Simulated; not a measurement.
## By hand: formation energy of SiC4 (Fd-3m) from the elements

Subject: the formation energy of SiC4 (Fd-3m) from the elements. Reaction: Si (diamond) + 4 C (graphite) → SiC4 (Fd-3m). A negative value means that the right-hand side lies lower. The value is per atom of the solid.

SiC4 (Fd-3m), 10 atoms in the cell; this is a structure built by hand that this text hasn't matched to a measured one. Conventional cell: a = 11.238 Å, b = 11.238 Å, c = 11.238 Å, α = 90.00°, β = 90.00°, γ = 90.00°.

The program with PAW potentials; structures come from PBE+D3(BJ) relaxations, nuclei static, no net charge. The program runs with its default PAW set. Other levels take these structures, unless marked own geometry. The lattices are those relaxed with PBE+D3(BJ), so at other levels the solids can be strained, which adds to the spread. A dispersion term (D3(BJ), or D4 for r2SCAN) was computed beside these levels and is taken off wherever the name lacks it.

Total energies of the cells in eV, at zero smearing width. They compare only within one column; the weights balance every element.

```tsv
cell	atoms	weight	r2SCAN	r2SCAN+D4 (own geometry)
SiC4 (Fd-3m)	10	+1	-3283.17807	-3283.47456
Si (diamond)	2	−1	-1278.13086	-1278.37052
C (graphite)	4	−2	-1006.66207	-1006.97076
```

r2SCAN: (-3283.17807) − (-1278.13086) − 2 × (-1006.66207) = 8.277 eV; dividing by 10 atoms gives 0.83 eV/atom.

r2SCAN+D4 (own geometry): (-3283.47456) − (-1278.37052) − 2 × (-1006.97076) = 8.837 eV; dividing by 10 atoms gives 0.88 eV/atom.

What follows from the r2SCAN value: A formula unit of SiC4 has 5 atoms, so it forms with 0.8277 × 5 = 4.138 eV, or 399.3 kJ/mol at 96.485 kJ/mol per eV.
